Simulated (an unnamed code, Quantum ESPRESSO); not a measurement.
Ba3P2 (Pm-3m, 5 atoms in the cell) computed with different codes at matched settings

Zone-centre phonon calculation.

```
Ba3P2
1.0
    6.04929     0.00000     0.00000
    0.00000     6.04929     0.00000
    0.00000     0.00000     6.04929
Ba P
3 2
Direct
  0.00000   0.50000   0.50000
  0.50000   0.00000   0.50000
  0.50000   0.50000   0.00000
  0.00000   0.00000   0.00000
  0.50000   0.50000   0.50000
```

Shared settings, as the unnamed code writes them: kpoints.mp_grid.grid = 3 3 3; scf.occupations.method = gaussian; scf.occupations.width = 0.0147 Ry. Potentials and cutoffs stand in the table.

| code | model | highest zone-centre frequency (cm⁻¹) | cutoff |
|---|---|---|---|
| unnamed code | LDA (PW92), PAW files made with PBE | 182 | 30.9 Ry |
| Quantum ESPRESSO | LDA (PW92), PseudoDojo standard norm-conserving (LDA) pseudopotentials | 185 | 60 Ry |

The shared mesh is coarse (it stands for a supercell whose shortest vector is 18 Å), so the values are not converged in it.

The starting cell comes from a database of computed structures (which also holds hypothetical and non-ambient phases and stackings), without a prior relaxation at this level. Both codes find imaginary zone-centre modes in it (threefold, near 117i and 47i cm⁻¹), so at these settings this cubic structure is a saddle point and not a stable phase.

Keys are those of the unnamed code.
